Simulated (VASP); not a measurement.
SnO2: energy against strain

SnO2 (rutile, P4_2/mnm, 12.615 Å³/atom and stress up to 0.16 GPa in the relaxed cell, c along z) under a strain ε along a (axis x), the other axes held. PBE in VASP (plane waves, PAW), 600 eV, 8×8×10 Γ-centred mesh, Gaussian smearing 0.05 eV; ions are relaxed, or left where forces stay under 0.02 eV/Å, within the symmetry of each cell. Against the start cell, which lies near the measured one, the relaxed cell differs by 5.6 % in volume and 1.6 % in c; the values below rest on it.

Here s stands for strain and y for E less E0.

```
strain (%)  E less E0 (meV/atom)
----------  --------------------
-2.00                       3.70
-1.50                       2.13
0.00                        0.00
1.50                        1.57
2.00                        2.88
3.00                           ?
```

The 5 complete rows are fitted with a parabola, y against s. Least squares gives y = 0.000 - 0.1984·s + 0.8225·s². Residuals (row less fit): 0.013, -0.018, 0.000, 0.017, -0.013; standard error 0.022 (degrees of freedom: 2). Twice the quadratic coefficient over the volume, 2 × 0.8225 meV × 10⁴ × 0.1602 / 12.615 Å³, is the elastic constant C11 = 209 ± 2 GPa (± standard error of the fit, which holds the terms cut off).

### Question
What does the fit predict for y at s = 3.00, and how far is the calculated value from it?

### Answer
y = 0.000 - 0.1984 × 3.0 + 0.8225 × 3.0² = 6.807 meV/atom. The calculation gives 6.59 meV/atom, 0.217 meV/atom below the prediction (3.3 % of the range of y in the table). The row lies outside the fitted rows, so this is an extrapolation. From the scatter of the fitted rows alone, a prediction at this place has a standard error of 0.053 meV/atom, so the miss is 4.1 times that.

A polynomial of degree 3 through the 8 other runs of the series gives 6.62 there, so most of the miss is curvature that the fit leaves out. Rows are the converged runs of the series near zero and its far end, less any whose ions stayed unrelaxed beside relaxed ones; series whose fitted rows scatter by over a few per cent of the range, as at a crossing or softening among them, aren't shown in this form. Most that stay on the fit to the last digits aren't either.
